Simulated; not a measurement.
Start of a relaxation of Re (hexagonal close-packed start, 16-atom cell):

```xyz
16
Lattice="0.0000 -4.7897 -4.4736 0.0000 4.7897 -4.4736 5.5307 0.0000 4.4736" Properties=species:S:1:pos:R:3 pbc="T T T"
Re     1.3827    -0.7983    -3.3552
Re     5.5307     1.5966     1.1184
Re     5.5307    -3.1931     1.1184
Re     4.1480    -0.7983     1.1184
Re     2.7653     1.5966    -3.3552
Re     2.7653    -3.1931    -3.3552
Re     1.3827     3.9914    -3.3552
Re     4.1480    -0.7983    -3.3552
Re     2.7653    -1.5966    -1.1184
Re     1.3827     0.7983    -1.1184
Re     1.3827     0.7983    -5.5920
Re     0.0000     3.1931    -5.5920
Re     4.1480     0.7983    -1.1184
Re     4.1480    -3.9914    -1.1184
Re     2.7653     3.1931    -1.1184
Re     0.0000    -1.5966    -5.5920
```

These are r2SCAN (plane waves to 500 eV, PAW) values and carry that method's errors. Spin–orbit coupling is left out. Its k-point mesh 6×6×6, Fermi–Dirac width 0.05 eV.

Held fixed: nothing of the cell; free forces relaxed under 0.03 eV/Å.

**Question.** What does it relax into, and how much energy is released?

**Answer.** The energy of the 16-atom cell falls by 0.017 eV. It stays hexagonal close-packed, with space group P6_3/mmc within a small tolerance: the in-plane axes end very slightly off the exact hexagonal ratio, which this cell's shape allows.

```xyz
16
Lattice="0.0000 -4.7740 -4.4648 0.0000 4.7740 -4.4648 5.5169 0.0000 4.4648" Properties=species:S:1:pos:R:3 pbc="T T T"
Re     1.3792    -0.7954    -3.3486
Re     5.5169     1.5916     1.1162
Re     5.5169    -3.1824     1.1162
Re     4.1377    -0.7954     1.1162
Re     2.7585     1.5916    -3.3486
Re     2.7585    -3.1824    -3.3486
Re     1.3792     3.9786    -3.3486
Re     4.1377    -0.7954    -3.3486
Re     2.7585    -1.5916    -1.1162
Re     1.3792     0.7954    -1.1162
Re     1.3792     0.7954    -5.5810
Re     0.0000     3.1824    -5.5810
Re     4.1377     0.7954    -1.1162
Re     4.1377    -3.9786    -1.1162
Re     2.7585     3.1824    -1.1162
Re     0.0000    -1.5916    -5.5810
```
